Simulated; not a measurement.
Defect: In vacancy in chalcopyrite CuInS2, charge state -3. Method: PBE, PAW (plane waves to 420 eV).

64-site cell at the relaxed PBE lattice, one k-point at (0.250, 0.250, 0.250), smearing 0.05 eV, spin-restricted, no finite-size correction. Static, classical nuclei. PBE gaps are too small, and in this host the defect's levels may merge with the bands. The charge state is imposed; whether it is stable for some Fermi level was not computed. Forms of the defect that were not tried may lie lower.

Barriers: single points on a 2×2×2 k-point mesh shifted by half a step at the bands' geometries.

Relaxed starting cell (atoms counted from 1):

```xyz
63
Lattice="11.1602 0.0000 0.0000 0.0000 11.1602 0.0000 0.0000 0.0000 11.2231" Properties=species:S:1:pos:R:3 pbc="T T T"
Cu     0.0528     0.0803     0.0409
Cu     0.0591     5.5391    -0.0260
Cu     5.5216     0.0625    -0.0332
Cu     5.5096     5.5178     0.0463
Cu     0.0371     2.7199     2.7770
Cu     0.0267     8.3848     2.8173
Cu     5.5211     2.8609     2.7573
Cu     5.5524     8.3604     2.8189
In     2.7875     8.3729     0.0266
In     8.3620     2.7961    -0.0048
In     8.3643     8.3693     0.0263
In     2.6930     0.1292     2.6946
In     2.8800     5.4473     2.6809
In     8.3792     0.0146     2.8024
In     8.3436     5.5773     2.8051
S      4.2677     4.0592     1.2788
S      4.3290     9.7818     1.4240
S      9.9124     4.1917     1.4130
S      9.9349     9.7715     1.4013
S      1.3727     4.0108     4.1779
S      1.4008     9.6367     4.1975
S      6.9541     4.0089     4.2088
S      6.9543     9.6039     4.1974
S      1.2682     1.4979     1.3150
S      1.2318     6.9572     1.4169
S      6.7994     1.3805     1.3979
S      6.7747     6.9548     1.3846
S      4.1803     1.5577     4.1938
S      4.1464     7.0922     4.1974
S      9.7461     1.5623     4.2341
S      9.7606     7.1310     4.2083
Cu     2.7810     2.7978     5.6161
Cu     2.7811     8.3797     5.5933
Cu     8.3607     2.8041     5.6443
Cu     8.3672     8.3813     5.6203
Cu     2.8539     0.0481     8.4696
Cu     2.7230     5.5497     8.4712
Cu     8.3731     0.0339     8.4211
Cu     8.3838     5.5615     8.4195
In     0.0279     0.0295     5.6313
In     0.0209     5.5645     5.6121
In     5.5651     0.0267     5.6170
In     5.5531     5.5678     5.6229
In     0.1261     2.9052     8.5539
In     0.0033     8.3678     8.4504
In     5.4530     2.7078     8.5431
In     5.5745     8.3950     8.4450
S      1.5620     1.4037     7.0524
S      1.5519     6.9955     7.0071
S      7.1006     1.4214     7.0314
S      7.1221     6.9761     7.0207
S      4.0890     1.2710     9.9133
S      4.1692     6.8140     9.8072
S      9.7693     1.2535     9.8034
S      9.7419     6.8039     9.8298
S      4.0033     4.1800     7.0267
S      4.0153     9.7464     6.9940
S      9.6303     4.1631     7.0155
S      9.6039     9.7645     7.0140
S      1.4980     4.3255     9.9340
S      1.3926     9.9378     9.8310
S      6.9564     4.3380     9.8038
S      6.9884     9.9400     9.8377
```
Cell charge -3.

End state 1 differs by these moves (Å; atoms that move under 0.08 Å are left out):

| atom | element | Δx | Δy | Δz |
|---|---|---|---|---|
| 2 | Cu | -0.03 | 0.13 | 0.08 |
| 5 | Cu | 0.03 | 0.13 | 0.08 |
| 9 | In | -0.09 | -0.11 | 0.10 |
| 12 | In | 0.09 | -0.11 | 0.11 |
| 13 | In | 0.01 | -2.51 | -2.54 |
| 16 | S | 0.05 | 0.25 | 0.24 |
| 20 | S | 0.11 | 0.07 | -0.05 |
| 24 | S | -0.03 | -0.08 | 0.08 |
| 25 | S | 0.03 | -0.05 | 0.08 |
| 29 | S | -0.10 | -0.02 | -0.11 |
| 32 | Cu | -0.08 | 0.05 | -0.03 |
| 33 | Cu | 0.08 | -0.05 | -0.04 |
| 37 | Cu | 0.06 | 0.04 | -0.04 |
| 41 | In | 0.09 | -0.06 | -0.11 |
| 43 | In | -0.12 | 0.12 | -0.13 |
| 44 | In | -0.11 | -0.07 | -0.11 |
| 46 | In | 0.10 | 0.12 | -0.12 |
| 52 | S | 0.06 | 0.01 | -0.09 |
| 60 | S | -0.11 | 0.04 | -0.07 |

Q: Predict the forward and backward barriers to end state 1 from PBE, PAW.

A: forward 0.64 eV, backward 0.64 eV; at the saddle point atom 13 has neighbours Cu at 2.96, Cu at 2.98; S at 2.41, 2 S at 2.64, S at 3.07, S at 3.13 Å. The check of the saddle point's order was inconclusive.
